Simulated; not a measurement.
The parent structure is CdSe in the zinc blende structure (space group F-43m, No. 216; a = 6.196 Å). Axes: x, y, z lie along the cube axes.

The values are results of PBE (plane waves to 420 eV, PAW, no spin-orbit coupling), not measurements.

Free-standing slabs (2 atom(s) a layer) normal to [110] with 15 Å of vacuum; in-plane cell held at bulk.

One change was made to it. Results:

| quantity | base | after |
|---|---|---|
| shortest interatomic distance | 2.683 Å | 2.610 Å |
| band gap | 0.49 eV | 1.46 eV |
| gap character | – | direct at Γ |

Q: Name the change that was made.
A. 2 layers
B. 7 layers
C. 6 layers
D. 1 layer
E. 3 layers

A: E, 3 layers. For comparison, the band gap in the other runs: 1 layer gives 1.63 eV; 7 layers gives 1.04 eV; 2 layers gives 1.88 eV; 6 layers gives 1.12 eV.

Whether these cells are dynamically stable was not tested. Labels are those of the standard path for the cell's own space group.

The program is a first-principles code.
